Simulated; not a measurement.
# AgI: response to strain

The reference is AgI in the wurtzite structure (space group P6_3mc, No. 186).

```yaml
crystal:
  lattice:
    - [4.56021, 0.00000, 0.00000]
    - [-2.28011, 3.94926, 0.00000]
    - [0.00000, 0.00000, 7.45046]
  atoms:
    - { symbol: Ag, position: [0.66667, 0.33333, 0.00017] }
    - { symbol: Ag, position: [0.33333, 0.66667, 0.50017] }
    - { symbol: I, position: [0.66667, 0.33333, 0.62503] }
    - { symbol: I, position: [0.33333, 0.66667, 0.12503] }
```

Cartesian axes are those of the cell as printed.

Strains are applied to the cell and any free atomic positions relax; under biaxial strain the out-of-plane vector relaxes too.

Computed with PBEsol, PAW, 420 eV (no spin-orbit coupling).

Notes on the quantities. pressure: mean of the normal stresses, compression positive.

| variant | electron mass | volume per atom | band gap | pressure |
|---|---|---|---|---|
| base | 0.15 mₑ along c, 0.16 mₑ across (at Γ) | 33.54 Å³ | 1.23 eV | 0.00 GPa |
| biaxial strain −3.74 %, plane normal [001], relaxed out of plane | 0.12 mₑ out of plane, 0.17 mₑ in plane (at Γ) | 32.45 Å³ | [?] | 0.96 GPa |
| biaxial strain −1.53 %, plane normal [001], relaxed out of plane | 0.14 mₑ out of plane, 0.16 mₑ in plane (at Γ) | 33.11 Å³ | 1.20 eV | 0.41 GPa |
| biaxial strain −0.27 %, plane normal [001], relaxed out of plane | 0.15 mₑ out of plane, 0.16 mₑ in plane (at Γ) | 33.47 Å³ | 1.23 eV | 0.07 GPa |
| biaxial strain +0.44 %, plane normal [001], relaxed out of plane | 0.15 mₑ (at Γ) | 33.67 Å³ | 1.24 eV | -0.12 GPa |
| uniaxial strain ε_yy = +4.02 % | 0.16 mₑ along x, 0.15 mₑ along y, 0.16 mₑ along z (at Γ) | 34.89 Å³ | 1.21 eV | -1.23 GPa |
| uniaxial strain ε_zz = +5.88 % | 0.14 mₑ along z, 0.17 mₑ across (at Γ) | 35.52 Å³ | 1.18 eV | [?] |

**Question.** Fill in the withheld entries from the trend.

**Answer.** 
- biaxial strain −3.74 %, plane normal [001], relaxed out of plane, band gap: 1.13 eV
- uniaxial strain ε_zz = +5.88 %, pressure: -1.74 GPa

Spin-orbit coupling, missing from the scalar runs, can matter with I. Masses are band curvatures over ±0.01 Å⁻¹ around the edge. No phonon test of stability was made.
